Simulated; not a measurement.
A periodic model of amorphous Al56O90H4 on silicon (001): the first 81 atoms (Si81) started as the crystal, and the film has two interfaces. The film was packed at random, melted and quenched on the CHGNet potential while the crystal's atoms were held, annealed with the faces free, and all was then relaxed with DFT. O atoms were pushed apart under 1.9 Å during the dynamics, to hinder bonds among them. The hot cell started wider than the set density and was brought back towards it in steps. It is the lowest in DFT energy of 8 quenches. It is a model cell: composition and starting density were chosen by hand. No dispersion term was used. The lateral cell is the crystal's; c was relaxed. The relaxation (PBE, scalar-relativistic without spin-orbit coupling (plane waves to 420 eV, PAW)) ran on the zone centre alone; on a 2×2×1 Γ-centred mesh force components of up to 0.18 eV/Å and stress components of up to 1.6 GPa stay. A PBE run seeded with moments lost them. It is one small, fast-quenched sample.

```yaml
crystal:
  lattice:
    - [11.60362, 0.00000, 0.00000]
    - [0.00000, 11.60362, 0.00000]
    - [0.00000, 0.00000, 25.16558]
  atoms:
    - { symbol: Si, position: [0.92404, 0.04374, 0.02699] }
    - { symbol: Si, position: [0.88873, 0.38894, 0.97758] }
    - { symbol: Si, position: [0.97921, 0.75506, 0.98177] }
    - { symbol: Si, position: [0.33377, 0.00763, 0.01338] }
    - { symbol: Si, position: [0.28994, 0.32173, 0.00289] }
    - { symbol: Si, position: [0.37492, 0.66375, 0.00365] }
    - { symbol: Si, position: [0.71950, 0.00736, 0.01520] }
    - { symbol: Si, position: [0.70164, 0.32463, 0.00981] }
    - { symbol: Si, position: [0.58277, 0.68049, 0.00487] }
    - { symbol: Si, position: [0.96825, 0.20811, 0.07701] }
    - { symbol: Si, position: [0.97032, 0.42281, 0.06280] }
    - { symbol: Si, position: [0.97686, 0.85745, 0.06238] }
    - { symbol: Si, position: [0.30131, 0.16948, 0.06457] }
    - { symbol: Si, position: [0.32152, 0.49487, 0.04978] }
    - { symbol: Si, position: [0.32624, 0.82864, 0.05685] }
    - { symbol: Si, position: [0.66081, 0.16707, 0.06661] }
    - { symbol: Si, position: [0.63676, 0.50204, 0.04669] }
    - { symbol: Si, position: [0.65198, 0.83623, 0.05929] }
    - { symbol: Si, position: [0.13997, 0.16017, 0.12029] }
    - { symbol: Si, position: [0.14723, 0.48814, 0.10442] }
    - { symbol: Si, position: [0.15217, 0.82868, 0.10906] }
    - { symbol: Si, position: [0.47937, 0.16377, 0.11296] }
    - { symbol: Si, position: [0.48152, 0.49539, 0.10828] }
    - { symbol: Si, position: [0.48653, 0.83539, 0.11390] }
    - { symbol: Si, position: [0.80940, 0.16458, 0.12966] }
    - { symbol: Si, position: [0.80526, 0.49206, 0.10891] }
    - { symbol: Si, position: [0.81452, 0.82211, 0.11548] }
    - { symbol: Si, position: [0.14857, 0.98638, 0.16855] }
    - { symbol: Si, position: [0.14800, 0.33265, 0.16725] }
    - { symbol: Si, position: [0.14581, 0.65569, 0.16131] }
    - { symbol: Si, position: [0.47888, 0.99562, 0.16910] }
    - { symbol: Si, position: [0.47964, 0.33111, 0.16519] }
    - { symbol: Si, position: [0.48495, 0.66187, 0.16391] }
    - { symbol: Si, position: [0.81368, 0.98460, 0.17219] }
    - { symbol: Si, position: [0.80408, 0.33943, 0.17318] }
    - { symbol: Si, position: [0.82160, 0.65309, 0.16659] }
    - { symbol: Si, position: [0.98413, 0.98254, 0.22305] }
    - { symbol: Si, position: [0.98002, 0.32959, 0.22095] }
    - { symbol: Si, position: [0.98640, 0.65420, 0.22175] }
    - { symbol: Si, position: [0.31278, 0.99039, 0.22336] }
    - { symbol: Si, position: [0.31390, 0.32812, 0.21951] }
    - { symbol: Si, position: [0.31438, 0.65694, 0.21726] }
    - { symbol: Si, position: [0.64564, 0.98746, 0.22320] }
    - { symbol: Si, position: [0.63836, 0.32798, 0.22329] }
    - { symbol: Si, position: [0.65115, 0.65624, 0.21847] }
    - { symbol: Si, position: [0.98753, 0.15598, 0.27078] }
    - { symbol: Si, position: [0.98276, 0.48909, 0.27819] }
    - { symbol: Si, position: [0.98428, 0.81769, 0.27867] }
    - { symbol: Si, position: [0.31668, 0.16153, 0.27324] }
    - { symbol: Si, position: [0.31486, 0.49141, 0.27365] }
    - { symbol: Si, position: [0.31027, 0.81851, 0.27617] }
    - { symbol: Si, position: [0.65076, 0.15689, 0.27314] }
    - { symbol: Si, position: [0.63938, 0.49438, 0.27424] }
    - { symbol: Si, position: [0.65103, 0.81754, 0.27561] }
    - { symbol: Si, position: [0.15080, 0.15576, 0.32706] }
    - { symbol: Si, position: [0.15308, 0.49068, 0.33105] }
    - { symbol: Si, position: [0.14572, 0.81501, 0.33611] }
    - { symbol: Si, position: [0.48509, 0.15541, 0.32527] }
    - { symbol: Si, position: [0.47746, 0.48876, 0.32929] }
    - { symbol: Si, position: [0.48192, 0.81429, 0.32666] }
    - { symbol: Si, position: [0.82226, 0.14940, 0.32314] }
    - { symbol: Si, position: [0.80563, 0.48377, 0.32627] }
    - { symbol: Si, position: [0.81708, 0.81131, 0.33238] }
    - { symbol: Si, position: [0.15542, 0.99300, 0.38367] }
    - { symbol: Si, position: [0.15087, 0.32056, 0.38250] }
    - { symbol: Si, position: [0.13280, 0.64387, 0.39319] }
    - { symbol: Si, position: [0.47662, 0.98549, 0.37553] }
    - { symbol: Si, position: [0.50070, 0.31801, 0.38241] }
    - { symbol: Si, position: [0.46745, 0.65265, 0.38216] }
    - { symbol: Si, position: [0.81435, 0.98774, 0.38137] }
    - { symbol: Si, position: [0.82289, 0.31312, 0.37669] }
    - { symbol: Si, position: [0.80895, 0.63899, 0.38491] }
    - { symbol: Si, position: [0.98226, 0.00168, 0.43528] }
    - { symbol: Si, position: [0.98289, 0.35934, 0.43120] }
    - { symbol: Si, position: [0.96284, 0.56530, 0.43868] }
    - { symbol: Si, position: [0.32556, 0.99191, 0.43816] }
    - { symbol: Si, position: [0.32853, 0.28867, 0.42746] }
    - { symbol: Si, position: [0.30777, 0.64483, 0.44120] }
    - { symbol: Si, position: [0.64024, 0.03074, 0.42668] }
    - { symbol: Si, position: [0.67359, 0.23439, 0.43016] }
    - { symbol: Si, position: [0.63378, 0.63350, 0.43384] }
    - { symbol: Al, position: [0.24917, 0.63370, 0.65588] }
    - { symbol: Al, position: [0.26226, 0.79258, 0.55216] }
    - { symbol: Al, position: [0.64367, 0.21570, 0.54696] }
    - { symbol: Al, position: [0.84541, 0.46107, 0.71168] }
    - { symbol: Al, position: [0.09693, 0.59056, 0.56198] }
    - { symbol: Al, position: [0.70950, 0.01787, 0.91872] }
    - { symbol: Al, position: [0.38224, 0.58757, 0.77373] }
    - { symbol: Al, position: [0.90295, 0.26019, 0.51087] }
    - { symbol: Al, position: [0.82381, 0.64576, 0.89728] }
    - { symbol: Al, position: [0.30192, 0.76352, 0.87235] }
    - { symbol: Al, position: [0.14052, 0.35337, 0.93518] }
    - { symbol: Al, position: [0.50038, 0.42549, 0.95668] }
    - { symbol: Al, position: [0.08410, 0.60885, 0.73103] }
    - { symbol: Al, position: [0.58473, 0.76356, 0.91428] }
    - { symbol: Al, position: [0.99144, 0.02652, 0.72680] }
    - { symbol: Al, position: [0.33552, 0.44614, 0.53586] }
    - { symbol: Al, position: [0.44014, 0.24500, 0.72733] }
    - { symbol: Al, position: [0.10387, 0.98156, 0.93625] }
    - { symbol: Al, position: [0.16186, 0.62295, 0.93186] }
    - { symbol: Al, position: [0.23392, 0.16276, 0.85489] }
    - { symbol: Al, position: [0.18087, 0.96377, 0.80397] }
    - { symbol: Al, position: [0.96686, 0.16623, 0.90968] }
    - { symbol: Al, position: [0.45439, 0.49047, 0.62287] }
    - { symbol: Al, position: [0.17839, 0.43151, 0.82919] }
    - { symbol: Al, position: [0.16012, 0.36655, 0.70359] }
    - { symbol: Al, position: [0.70756, 0.72961, 0.59802] }
    - { symbol: Al, position: [0.63161, 0.85150, 0.51623] }
    - { symbol: Al, position: [0.05711, 0.17778, 0.62909] }
    - { symbol: Al, position: [0.36971, 0.22430, 0.62402] }
    - { symbol: Al, position: [0.65180, 0.32280, 0.64681] }
    - { symbol: Al, position: [0.66493, 0.88264, 0.81292] }
    - { symbol: Al, position: [0.97314, 0.27654, 0.78370] }
    - { symbol: Al, position: [0.37149, 0.97664, 0.90619] }
    - { symbol: Al, position: [0.68840, 0.29028, 0.77709] }
    - { symbol: Al, position: [0.06079, 0.00918, 0.53708] }
    - { symbol: Al, position: [0.83016, 0.08224, 0.81782] }
    - { symbol: Al, position: [0.49718, 0.97462, 0.73010] }
    - { symbol: Al, position: [0.03425, 0.65396, 0.83231] }
    - { symbol: Al, position: [0.90259, 0.91184, 0.64070] }
    - { symbol: Al, position: [0.59911, 0.51906, 0.84555] }
    - { symbol: Al, position: [0.88140, 0.54830, 0.53919] }
    - { symbol: Al, position: [0.31235, 0.78877, 0.73752] }
    - { symbol: Al, position: [0.27778, 0.01680, 0.58807] }
    - { symbol: Al, position: [0.92897, 0.83490, 0.80230] }
    - { symbol: Al, position: [0.71982, 0.10371, 0.67315] }
    - { symbol: Al, position: [0.67852, 0.82319, 0.69807] }
    - { symbol: Al, position: [0.62766, 0.49262, 0.53868] }
    - { symbol: Al, position: [0.44037, 0.18831, 0.50671] }
    - { symbol: Al, position: [0.92663, 0.37178, 0.60784] }
    - { symbol: Al, position: [0.91835, 0.81930, 0.52842] }
    - { symbol: Al, position: [0.50959, 0.17674, 0.94807] }
    - { symbol: Al, position: [0.83974, 0.40344, 0.85540] }
    - { symbol: Al, position: [0.25333, 0.09589, 0.71863] }
    - { symbol: Al, position: [0.46477, 0.78022, 0.63149] }
    - { symbol: Al, position: [0.60520, 0.58189, 0.71718] }
    - { symbol: Al, position: [0.54177, 0.12762, 0.82679] }
    - { symbol: O, position: [0.69325, 0.39753, 0.83489] }
    - { symbol: O, position: [0.54862, 0.97986, 0.79877] }
    - { symbol: O, position: [0.80524, 0.38524, 0.65283] }
    - { symbol: O, position: [0.15271, 0.70573, 0.87249] }
    - { symbol: O, position: [0.35401, 0.86816, 0.59862] }
    - { symbol: O, position: [0.00824, 0.88784, 0.68986] }
    - { symbol: O, position: [0.66231, 0.78056, 0.76336] }
    - { symbol: O, position: [0.94577, 0.22429, 0.58159] }
    - { symbol: O, position: [0.84312, 0.07715, 0.88865] }
    - { symbol: O, position: [0.56696, 0.46638, 0.66996] }
    - { symbol: O, position: [0.20492, 0.11395, 0.79079] }
    - { symbol: O, position: [0.98964, 0.50685, 0.59202] }
    - { symbol: O, position: [0.73474, 0.59050, 0.56940] }
    - { symbol: O, position: [0.43999, 0.84617, 0.70021] }
    - { symbol: O, position: [0.60673, 0.70283, 0.66579] }
    - { symbol: O, position: [0.77134, 0.81392, 0.54191] }
    - { symbol: O, position: [0.32766, 0.47189, 0.81858] }
    - { symbol: O, position: [0.85488, 0.70495, 0.95983] }
    - { symbol: O, position: [0.97710, 0.52228, 0.70665] }
    - { symbol: O, position: [0.05870, 0.31823, 0.65543] }
    - { symbol: O, position: [0.49690, 0.25272, 0.66185] }
    - { symbol: O, position: [0.59075, 0.10875, 0.89572] }
    - { symbol: O, position: [0.10755, 0.34200, 0.77260] }
    - { symbol: O, position: [0.25041, 0.91460, 0.86310] }
    - { symbol: O, position: [0.74358, 0.55270, 0.73774] }
    - { symbol: O, position: [0.04192, 0.84886, 0.94189] }
    - { symbol: O, position: [0.35936, 0.32838, 0.49199] }
    - { symbol: O, position: [0.99370, 0.29851, 0.94900] }
    - { symbol: O, position: [0.95705, 0.92961, 0.57714] }
    - { symbol: O, position: [0.74763, 0.22265, 0.49297] }
    - { symbol: O, position: [0.20039, 0.30372, 0.87181] }
    - { symbol: O, position: [0.68907, 0.23495, 0.70925] }
    - { symbol: O, position: [0.68945, 0.16624, 0.61123] }
    - { symbol: O, position: [0.67128, 0.64514, 0.87685] }
    - { symbol: O, position: [0.60919, 0.74841, 0.46915] }
    - { symbol: O, position: [0.03274, 0.94507, 0.79176] }
    - { symbol: O, position: [0.86337, 0.04036, 0.67700] }
    - { symbol: O, position: [0.40307, 0.29030, 0.95930] }
    - { symbol: O, position: [0.70093, 0.15384, 0.80914] }
    - { symbol: O, position: [0.99799, 0.71974, 0.76926] }
    - { symbol: O, position: [0.93178, 0.13356, 0.77136] }
    - { symbol: O, position: [0.62937, 0.99054, 0.49055] }
    - { symbol: O, position: [0.30856, 0.72333, 0.49532] }
    - { symbol: O, position: [0.99411, 0.06846, 0.96811] }
    - { symbol: O, position: [0.53472, 0.56000, 0.78309] }
    - { symbol: O, position: [0.44128, 0.83396, 0.89847] }
    - { symbol: O, position: [0.24961, 0.98862, 0.95814] }
    - { symbol: O, position: [0.19660, 0.51129, 0.68959] }
    - { symbol: O, position: [0.12106, 0.55468, 0.79669] }
    - { symbol: O, position: [0.57417, 0.80527, 0.58050] }
    - { symbol: O, position: [0.84986, 0.39583, 0.54092] }
    - { symbol: O, position: [0.98753, 0.09998, 0.48695] }
    - { symbol: O, position: [0.19967, 0.50289, 0.53361] }
    - { symbol: O, position: [0.38028, 0.11337, 0.86918] }
    - { symbol: O, position: [0.18514, 0.69258, 0.59628] }
    - { symbol: O, position: [0.28871, 0.27347, 0.70961] }
    - { symbol: O, position: [0.79072, 0.81077, 0.64911] }
    - { symbol: O, position: [0.91470, 0.74689, 0.85977] }
    - { symbol: O, position: [0.12932, 0.48830, 0.90083] }
    - { symbol: O, position: [0.63342, 0.97693, 0.69340] }
    - { symbol: O, position: [0.88707, 0.54656, 0.83389] }
    - { symbol: O, position: [0.35069, 0.37702, 0.60382] }
    - { symbol: O, position: [0.61182, 0.29810, 0.95694] }
    - { symbol: O, position: [0.09786, 0.10716, 0.69330] }
    - { symbol: O, position: [0.84816, 0.46786, 0.92260] }
    - { symbol: O, position: [0.52369, 0.26445, 0.78676] }
    - { symbol: O, position: [0.84619, 0.35348, 0.76662] }
    - { symbol: O, position: [0.47536, 0.51897, 0.55259] }
    - { symbol: O, position: [0.97443, 0.68588, 0.54442] }
    - { symbol: O, position: [0.67190, 0.88070, 0.88492] }
    - { symbol: O, position: [0.34372, 0.72767, 0.80512] }
    - { symbol: O, position: [0.39501, 0.63574, 0.63450] }
    - { symbol: O, position: [0.06898, 0.64429, 0.98435] }
    - { symbol: O, position: [0.30806, 0.67047, 0.94044] }
    - { symbol: O, position: [0.93231, 0.27746, 0.85386] }
    - { symbol: O, position: [0.18867, 0.92355, 0.54179] }
    - { symbol: O, position: [0.62596, 0.35979, 0.57570] }
    - { symbol: O, position: [0.64476, 0.51503, 0.47053] }
    - { symbol: O, position: [0.18309, 0.72720, 0.70453] }
    - { symbol: O, position: [0.44683, 0.03935, 0.97024] }
    - { symbol: O, position: [0.30532, 0.08953, 0.65088] }
    - { symbol: O, position: [0.10411, 0.09765, 0.88675] }
    - { symbol: O, position: [0.49242, 0.47549, 0.89034] }
    - { symbol: O, position: [0.98978, 0.88750, 0.47616] }
    - { symbol: O, position: [0.80953, 0.93457, 0.79879] }
    - { symbol: O, position: [0.36899, 0.13633, 0.56337] }
    - { symbol: O, position: [0.41216, 0.09667, 0.73919] }
    - { symbol: O, position: [0.34871, 0.14704, 0.44905] }
    - { symbol: O, position: [0.25273, 0.92957, 0.74492] }
    - { symbol: O, position: [0.13656, 0.10131, 0.58256] }
    - { symbol: H, position: [0.33321, 0.52010, 0.45615] }
    - { symbol: H, position: [0.07368, 0.83302, 0.69397] }
    - { symbol: H, position: [0.84739, 0.56788, 0.79976] }
    - { symbol: H, position: [0.38598, 0.45674, 0.84812] }
```

Cut-offs for bonds: Si-Si 2.60 Å, Si-Al 2.55 Å, Si-O 2.12 Å, Si-H 1.70 Å, Al-Al 2.66 Å, Al-O 2.40 Å, Al-H 1.82 Å, O-O 1.58 Å, O-H 1.16 Å, H-H 0.90 Å. Two cations that share two anions don't count as bonded, nor two that share one unless they lie closer than Si-Si 2.38 Å, Si-Al 2.48 Å, Al-Al 2.59 Å. Bonds from atoms of the crystal to atoms of the film: 21 Si-O, 4 Si-Al, 1 Si-H.

At PBE the highest filled and lowest empty level of the cell lie 0.46 eV apart on a 2×2×1 Γ-centred mesh and 0.54 eV at the zone centre alone. Single points at the zone centre follow on the same geometry (r2SCAN at 500 eV). Shares are charges in the atoms' smoothed Voronoi cells, summed over 1 Å slices within the crystal's planes.

**Question.** What gap do r2SCAN give at the zone centre, and where do the two edge levels lie?

**Answer.** 
```csv
functional,gap at the zone centre (eV),share of the highest filled level in the crystal's slices,share of the lowest empty level there
PBE,0.54,0.88,0.97
r2SCAN,0.67,0.88,0.98
```
At r2SCAN the highest filled level lies in the crystal and the lowest empty one in the crystal. With both there, this is a gap of the thin crystal layer with its faces, not of the bulk crystal.
